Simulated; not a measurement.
Starting structure for the (111) surface of rock-salt PbTe in its 1x1 cell (cut with top plane Te, bottom plane Te), relaxed from an ideal cut (the real face may reconstruct), outermost plane spacing 1.90 Å in the ideal cut (one of several cuts of this face), with 1 Te a cell over the bulk's ratio, from a spin-polarised start.

```yaml
crystal:
  lattice:
    - [4.64655, 0.00000, 0.00000]
    - [-2.32328, 4.02403, 0.00000]
    - [0.00000, 0.00000, 27.50000]
  atoms:
    - { symbol: Te, position: [0.66667, 0.33333, 0.29306] }
    - { symbol: Pb, position: [0.33333, 0.66667, 0.36204] }
    - { symbol: Te, position: [0.00000, 0.00000, 0.43102] }
    - { symbol: Pb, position: [0.66667, 0.33333, 0.50000] }
    - { symbol: Te, position: [0.33333, 0.66667, 0.56898] }
    - { symbol: Pb, position: [0.00000, 0.00000, 0.63796] }
    - { symbol: Te, position: [0.66667, 0.33333, 0.70694] }
```

Level of theory: PBE (plane waves to 420 eV, PAW).

Model: 7-atom slab, Pb3Te4, 11.4 Å thick at the start, 6x6x1 mesh, Fermi-Dirac 0.025 eV, dipole correction, all atoms relaxed; symmetry of the start imposed; spin-polarised from one start with parallel moments (other orders not tried), no spin-orbit, no U.

Task: Which atoms move most when this structure relaxes, how far, and what energy is gained?

Result: the energy falls by 0.40 eV. The run ends with a moment of 0.0 μB a cell, a value that depends on the mesh. Moves over a fifth of the largest (Å, atoms counted from 1):

```tsv
atom	Δx	Δy	Δz
Te1	0.00	0.00	0.27
Te7	0.00	0.00	-0.27
Te3	0.00	0.00	0.13
Te5	0.00	0.00	-0.13
Pb2	0.00	0.00	-0.08
Pb6	0.00	0.00	0.08
```

Path of the relaxation:

| step | E − E_final (eV) |
|---|---|
| 1 | 0.400 |
| 2 | 0.032 |
| 3 | 0.011 |
| 4 | 0.000 |
| 5 | 0.000 |
